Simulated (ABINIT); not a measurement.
**Worked example: self-consistent single point of Li3Mg (Pm-3m, 4 atoms in the cell) in ABINIT**

Method of the run: PBEsol, norm-conserving pseudopotentials (PseudoDojo nc-sr-04 PBEsol standard) (plane waves; ABINIT 10.0.3).

The input file:

```
# Li3Mg, PseudoDojo nc-sr-04 PBEsol standard
pp_dirpath "./"
pseudos "Li.upf, Mg.upf"
acell 3*1.0
rprim
         8.1339500480    0.0000000000    0.0000000000
         0.0000000000    8.1339500480    0.0000000000
         0.0000000000    0.0000000000    8.1339500480
natom 4
ntypat 2
znucl 3 12
typat 1 1 1 2
xred
         0.5000000000    0.5000000000    0.0000000000
         0.0000000000    0.5000000000    0.5000000000
         0.5000000000    0.0000000000    0.5000000000
         0.0000000000    0.0000000000    0.0000000000
ecut 42 Ha
occopt 7
tsmear 0.00367493
nband 15
kptopt 1
ngkpt 10 10 10
nshiftk 1
shiftk 0 0 0
nstep 80
tolvrs 1.0e-12
prtwf 0
prtden 0
enunit 2
```

Output, abridged:

```
 Symmetries : space group Pm -3 m (#221); Bravais cP (primitive cubic)

 -outvars: echo values of preprocessed input variables --------
            acell      1.0000000000E+00  1.0000000000E+00  1.0000000000E+00 Bohr
             ecut      4.20000000E+01 Hartree
           enunit           2
              ixc     -116133
         kptrlatt       10    0    0      0   10    0      0    0   10
          kptrlen      8.13395005E+01
            natom           4
            nband          15
            ngfft          48      48      48
             nkpt          56
            nstep          80
             nsym          48
           ntypat           2
           occopt           7
            rprim      8.1339500480E+00  0.0000000000E+00  0.0000000000E+00
                       0.0000000000E+00  8.1339500480E+00  0.0000000000E+00
                       0.0000000000E+00  0.0000000000E+00  8.1339500480E+00
          spgroup         221
           tolvrs      1.00000000E-12
           tsmear      3.67493000E-03 Hartree
            typat      1  1  1  2
             xred      5.0000000000E-01  5.0000000000E-01  0.0000000000E+00
                       0.0000000000E+00  5.0000000000E-01  5.0000000000E-01
                       5.0000000000E-01  0.0000000000E+00  5.0000000000E-01
                       0.0000000000E+00  0.0000000000E+00  0.0000000000E+00
            znucl        3.00000   12.00000

== DATASET  1 ==================================================================

 Real(R)+Recip(G) space primitive vectors, cartesian coordinates (Bohr,Bohr^-1):
 R(1)=  8.1339500  0.0000000  0.0000000  G(1)=  0.1229415  0.0000000  0.0000000
 R(2)=  0.0000000  8.1339500  0.0000000  G(2)=  0.0000000  0.1229415  0.0000000
 R(3)=  0.0000000  0.0000000  8.1339500  G(3)=  0.0000000  0.0000000  0.1229415
 Unit cell volume ucvol=  5.3815144E+02 bohr^3
 Angles (23,13,12)=  9.00000000E+01  9.00000000E+01  9.00000000E+01 degrees

 getcut: wavevector=  0.0000  0.0000  0.0000  ngfft=  48  48  48
         ecut(hartree)=     42.000   => boxcut(ratio)=   2.02279

12 -116133 1 -1 1944                          pspcod,pspxc,lmax,lloc,mmax
     nproj     2     2

12 -116133 1 -1 1510                          pspcod,pspxc,lmax,lloc,mmax
     nproj     2     2

   3.23141347E+02                                ecore*ucvol(ha*bohr**3)

_setup2: Arith. and geom. avg. npw (full set) are    6996.785    6996.775

--- !BeginCycle
solver: {iscf: 7, nstep: 80, nline: 4, wfoptalg: 0, }
tolerances: {tolvrs: 1.00E-12, }
...

     iter   Etot(hartree)      deltaE(h)  residm     vres2
 ETOT  1  -80.733220752110    -8.073E+01 1.981E-01 4.128E+01
 ETOT  2  -80.772518671086    -3.930E-02 1.420E-03 3.490E+00
 ETOT  3  -80.772806406091    -2.877E-04 2.817E-04 7.491E-02
 ETOT  4  -80.772817732885    -1.133E-05 2.320E-04 1.697E-02
 ETOT  5  -80.772821209312    -3.476E-06 6.507E-05 9.694E-05
 ETOT  6  -80.772821220498    -1.119E-08 4.845E-05 4.204E-06
 ETOT  7  -80.772821220883    -3.856E-10 2.464E-05 4.917E-08
 ETOT  8  -80.772821220905    -2.140E-11 3.104E-05 1.188E-09
 ETOT  9  -80.772821220896     8.782E-12 1.449E-05 1.060E-11
 ETOT 10  -80.772821220909    -1.282E-11 1.671E-05 1.205E-13

 At SCF step   10       vres2   =  1.21E-13 < tolvrs=  1.00E-12 =>converged.

 Cartesian components of stress tensor (hartree/bohr^3)
  sigma(1 1)= -2.39142712E-06  sigma(3 2)=  0.00000000E+00
  sigma(2 2)= -2.39142712E-06  sigma(3 1)=  0.00000000E+00
  sigma(3 3)= -2.39142712E-06  sigma(2 1)=  0.00000000E+00

 ----iterations are completed or convergence reached----

 reduced coordinates (array xred) for    4 atoms
       0.500000000000      0.500000000000      0.000000000000
       0.000000000000      0.500000000000      0.500000000000
       0.500000000000      0.000000000000      0.500000000000
       0.000000000000      0.000000000000      0.000000000000
 cartesian forces (eV/Angstrom) at end:
    1     -0.00000000000000    -0.00000000000000    -0.00000000000000
    2     -0.00000000000000    -0.00000000000000    -0.00000000000000
    3     -0.00000000000000    -0.00000000000000    -0.00000000000000
    4     -0.00000000000000    -0.00000000000000    -0.00000000000000
 frms,max,avg= 0.0000000E+00 0.0000000E+00   0.000E+00  0.000E+00  0.000E+00 e/A
 length scales=  1.000000000000  1.000000000000  1.000000000000 bohr
              =  0.529177208590  0.529177208590  0.529177208590 angstroms
 Fermi (or HOMO) energy (hartree) =   0.05341   Average Vxc (hartree)=  -0.27977
 Eigenvalues (hartree) for nkpt=  56  k points:
 kpt#   1, nband= 15, wtk=  0.00100, kpt=  0.0000  0.0000  0.0000 (reduced coord)
  -2.72631   -1.62607   -1.62531   -1.62531   -1.51222   -1.51222   -1.51222   -0.11954
   0.09676    0.09676    0.09676    0.18786    0.19580    0.19580    0.35541
      occupation numbers for kpt#   1
   2.00000    2.00000    2.00000    2.00000    2.00000    2.00000    2.00000    2.00000
   0.00000    0.00000    0.00000    0.00000    0.00000    0.00000    0.00000
 prteigrs : prtvol=0 or 1, do not print more k-points.

 Fermi (or HOMO) energy (eV) =   1.45343   Average Vxc (eV)=  -7.61306
 Eigenvalues (   eV  ) for nkpt=  56  k points:
 kpt#   1, nband= 15, wtk=  0.00100, kpt=  0.0000  0.0000  0.0000 (reduced coord)
 -74.18660  -44.24758  -44.22706  -44.22706  -41.14960  -41.14960  -41.14960   -3.25294
   2.63308    2.63308    2.63308    5.11188    5.32810    5.32810    9.67125
 prteigrs : prtvol=0 or 1, do not print more k-points.

--- !EnergyTerms
comment             : Components of total free energy in Hartree
kinetic             :  4.94385331242718E+01
hartree             :  3.03138514505539E+01
xc                  : -1.26476328597959E+01
Ewald energy        : -3.05292517992256E+01
psp_core            :  6.00465455607908E-01
local_psp           : -8.62659788679906E+01
non_local_psp       : -3.16824449076009E+01
internal            : -8.07724584041793E+01
'-kT*entropy'       : -3.62816729264842E-04
total_energy        : -8.07728212209086E+01
total_energy_eV     : -2.19794024369730E+03
band_energy         : -2.43497055138738E+01
...

-Cartesian components of stress tensor (GPa)         [Pressure=  7.0358E-02 GPa]
- sigma(1 1)= -7.03582032E-02  sigma(3 2)=  0.00000000E+00
- sigma(2 2)= -7.03582032E-02  sigma(3 1)=  0.00000000E+00
- sigma(3 3)= -7.03582032E-02  sigma(2 1)=  0.00000000E+00

 Calculation completed.
```

The run converged in 10 iterations.

The starting cell comes from a database of computed structures (which also holds hypothetical and non-ambient phases and stackings), without a prior relaxation at this level. Its lattice was rescaled by a random factor within 2.5 % of one.

Cost on one core of a shared machine: roughly 2 min.
